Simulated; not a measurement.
Band offset of AlAs/ZnS (10-10) on AlAs by the potential line-up, from a (10-10) superlattice of 4 layers of AlAs and 4 of ZnS (both in the wurtzite type), in-plane lattice that of AlAs, to which ZnS is strongly stretched, in its bulk cell too (its gap is therefore smaller than that of unstrained ZnS); the superlattice cell holds Al8As8Zn8S8 (AlAs and ZnS held in this type, which need not be the stable form). Offsets are the edge of ZnS less that of AlAs.

Levels used, each named beside its values: PBE (plane waves to 420 eV, PAW); HSE06 (plane waves to 420 eV, PAW). Geometries and values that name no level are of the first. Scalar-relativistic, without spin–orbit coupling; PBE gaps are too small against experiment. Its k-point mesh 6×4×1, Fermi–Dirac width 0.01 eV. HSE06 ran on meshes of its own (4×3×1, 5×3×3); its edges and gaps are taken over the mesh and over extra points off it, mostly where PBE has its edges.

| quantity (eV) | AlAs | ZnS |
|---|---|---|
| valence edge over the bulk's mean potential (HSE06) | 0.722 | 1.121 |
| conduction edge over the same (HSE06) | 3.089 | 3.758 |

In the superlattice the mean electrostatic potential energy in ZnS lies -1.504 eV against that in AlAs (PBE).

Work out the offsets and the type of alignment.

Valence: 1.121 − (0.722) + (-1.504) = -1.11 eV. Conduction: 3.758 − (3.089) + (-1.504) = -0.84 eV. The junction is type II (staggered).
